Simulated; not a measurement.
Surface energy of the (0001) surface of hcp Ru in its 1x1 cell, outermost plane spacing 2.15 Å in the ideal cut, worked from total energies, which count from the potentials' own zero.

Level of theory: r2SCAN, at the PBE geometry (plane waves to 500 eV, PAW).

Slab: 6 atoms, 10.7 Å thick at the start; k 16x16x1, smearing 0.1 eV, dipole-corrected; single point; on the structure that PBE left under its start's symmetry; no spin, no spin-orbit, no U.

| quantity | value |
|---|---|
| slab, Ru6 | -35341.9393 eV |
| bulk cell, Ru2, on the slab's in-plane mesh | -11781.4011 eV |
| area of one face | 6.414 Å² |

Q: What surface energy follows, as the mean over the slab's two faces?

A: the slab holds N = 3 bulk cells, so E(slab) − N·E(bulk) = 2.264 eV. Divided by 2A = 12.83 Å² this is 176.5 meV/Å², and with 1 eV/Å² = 16.02 J/m², γ = 2.83 J/m².
